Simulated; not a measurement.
# Point defect S on the N site (broken-bond start) in wurtzite GaN

Computed with PBE, PAW (plane waves to 420 eV). The supercell holds 96 host sites (3×2×2 repeats of the orthorhombic cell, which is twice the primitive one), with a 2×2×2 shifted k-point sampling for the final energies. Sites at the start: the N site; started 0.95 Å off site, one bond broken, along c. In every charge state the S atom relaxed back to the N site, bonded to four Ga atoms at 2.27 to 2.29 Å. Charged cells carry a point-charge image correction with potential alignment at far atoms. Dielectric constants: PBE linear response of the host. Host gap at this level: 1.71 eV. A cell of this size leaves errors of a few tenths of an eV. Levels are measured in PBE's own, too narrow, gap. Spin–orbit coupling is left out. Each state is the lowest found from its start.

Formation energies E_f are given with the Fermi level at the valence-band maximum. Chemical conditions: Ga-rich (Δμ(N) = -0.88 eV, Δμ(S) = -1.33 eV, bounded by GaS (P6_3/mmc); only phases computed here count, gases as isolated molecules at 0 K); N-rich (Δμ(N) = 0.00 eV, Δμ(S) = -0.54 eV, bounded by Ga2S3 (Cc); only phases computed here count, gases as isolated molecules at 0 K). Reference phases: N: N2 molecule in a box, S: S8 molecule in a box.

| charge | moment (μB) | largest move off a lattice site (Å) | image correction with alignment (eV) | E_f, Ga-rich (eV) | E_f, N-rich (eV) |
|---|---|---|---|---|---|
| +1 | not spin-polarised | 0.34 | 0.27 | -0.04 | 0.05 |
| 0* | quenched | 0.34 | – | – | – |
| −1* | not spin-polarised | 0.34 | – | – | – |

* At this level the carrier isn't localised at the defect: at charge 0 electrons occupy the conduction band; at charge −1 electrons occupy the conduction band. Such a state is shallow or no state of the defect, and this cell gives it no level.

Starting moments that weren't kept: charge 0 began with 1 μB and ended with 0.0.

No other site or start that was run ended lower by more than 0.1 eV.

Flagged in the runs: a doubtful potential alignment, a host whose relaxation on this sampling wasn't shown to rest, a strain field that reaches the edge of the cell.
